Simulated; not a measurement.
Zinc-blende CdS under load (space group I-4m2), PBEsol with spin-orbit coupling, rigid bands run with an electronic-structure code. Condition of this run: uniaxial stress zz = 1 GPa (compression positive) (the target of the relaxation). Band gap 0.91 eV, N_c = 1.05e18 cm⁻³ and N_v = 1.24e19 cm⁻³ at 300 K, conductivity masses along z (a = (0.00, 2.96, 2.79) Å; b = (2.96, 0.00, 2.79) Å; c = (2.96, 2.96, 0.00) Å) of 0.121 mₑ (electrons) and 0.387 mₑ (holes). Take k_BT = 0.02585 eV.

### Question
Find the intrinsic carrier density and the intrinsic Fermi level.

### Answer
n_i = √(N_c N_v) exp(−E_g/2k_BT) = 3.61e18 × exp(−17.60) = 8.2e10 cm⁻³. The level lies (k_BT/2) ln(N_v/N_c) = 32 meV from mid-gap (positive towards the conduction band). Each 0.1 eV added to the gap lowers n_i by a factor of 6.9.

### Question
What thermal injection velocity √(2k_BT/πm) limits a ballistic channel along the direction named?

### Answer
1.55e7 cm/s for electrons and 8.65e6 cm/s for holes, a ratio of √(m_h/m_e) = 1.79, for dilute carriers.

### Question
A film of it is 8 nm thick, with its normal along the direction named. Estimate the confinement energies in an infinite well.

### Answer
ħ²π²/(2m t²) = 0.376 eV·nm²/(m/mₑ × t²) gives 48.6 meV for electrons and 15.2 meV for holes, so the gap would widen to about 0.97 eV. Finite barriers and nonparabolic bands lower this, and the hole mass is an average over thermally filled bands. The load splits the valence edge, and the topmost band, which is lighter along z than in the plane, sets the first hole level as long as the splitting exceeds the confinement energies.

Rigid bands with the computed gap, which PBEsol puts far too low for CdS, so the real intrinsic density is lower by many orders of magnitude; masses take one relaxation time for all states.
